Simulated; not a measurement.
Defect migration in TiO2 (Pbca): interstitial H, charge state +1. Calculation: PBE, PAW (plane waves to 420 eV).

Cell of 96 host sites held at the relaxed PBE lattice; the Γ point alone; Fermi-Dirac width 0.01 eV, spin-restricted; finite-size errors left in. No zero-point or tunnelling terms. The charge state is imposed; whether it is stable for some Fermi level was not computed. Sites that were not tried may lie lower.

The step: a direct jump of one H atom; the atom moves 2.16 Å along (0.28, 0.14, 0.19) of the unit cell; the moving atom starts with neighbours O at 0.98 Å and ends with O at 0.99, O at 1.93, O at 2.11 Å. On the band's own sampling the forward barrier is 0.64 eV. Harmonic modes of the moving H atom alone, all others held, come from finite differences of 0.015 Å. The check of the saddle point's order was inconclusive.

Q: Give the atom's modes at both geometries.

A: start 20.4, 27.0, 101.8 THz; saddle point 31.6i, 33.1 and 46.1 THz.

Q: What attempt frequency and zero-point change of the barrier follow from these modes alone, and what classical rate at 300 K?

A: ν = (20.4 × 27.0 × 101.8) / (33.1 × 46.1) ≈ 37 THz. The zero-point energy changes the barrier by h/2 × (79.2 − 149.2) THz = -0.145 eV. The classical rate is ν exp(−0.64/0.0259) ≈ 700 s⁻¹. One atom's modes give a rough prefactor, not that of the whole cell.
